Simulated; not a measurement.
Pressure series in Mg2Sn

The parent structure is Mg2Sn (space group Fm-3m, No. 225; a = 6.8162 Å).

Cell and atoms are relaxed at each pressure.

Calculations: PBE (PAW, spin-orbit coupling left out).

Notes on the quantities. enthalpy: H = E + PV relative to the base's energy.

```json
[
 {"variant": "base", "enthalpy": "–", "density": "3.51 g/cm³", "shortest interatomic distance": "295.1 pm"},
 {"variant": "pressure −2 GPa", "enthalpy": "-0.34 eV/atom", "density": "3.32 g/cm³", "shortest interatomic distance": "(withheld)"},
 {"variant": "pressure −1 GPa", "enthalpy": "-0.17 eV/atom", "density": "3.42 g/cm³", "shortest interatomic distance": "297.7 pm"},
 {"variant": "pressure 0.9 GPa", "enthalpy": "+0.15 eV/atom", "density": "3.58 g/cm³", "shortest interatomic distance": "293.1 pm"},
 {"variant": "pressure 2.1 GPa", "enthalpy": "+0.34 eV/atom", "density": "(withheld)", "shortest interatomic distance": "290.6 pm"},
 {"variant": "pressure 4.5 GPa", "enthalpy": "+0.71 eV/atom", "density": "3.84 g/cm³", "shortest interatomic distance": "286.3 pm"},
 {"variant": "pressure 9 GPa", "enthalpy": "+1.36 eV/atom", "density": "4.11 g/cm³", "shortest interatomic distance": "280.0 pm"},
 {"variant": "pressure 15 GPa", "enthalpy": "+2.17 eV/atom", "density": "4.41 g/cm³", "shortest interatomic distance": "273.5 pm"},
 {"variant": "pressure 22.5 GPa", "enthalpy": "+3.12 eV/atom", "density": "4.72 g/cm³", "shortest interatomic distance": "(withheld)"},
 {"variant": "pressure 30 GPa", "enthalpy": "+4.01 eV/atom", "density": "5.00 g/cm³", "shortest interatomic distance": "262.3 pm"}
]
```

**Question.** Complete the table.

**Answer.** 
- pressure −2 GPa, shortest interatomic distance: 300.7 pm
- pressure 2.1 GPa, density: 3.68 g/cm³
- pressure 22.5 GPa, shortest interatomic distance: 267.3 pm

Load acts through the strain it causes; cell and atoms are relaxed under it. Stability against distortions was not tested. Competing high-pressure phases were not computed.
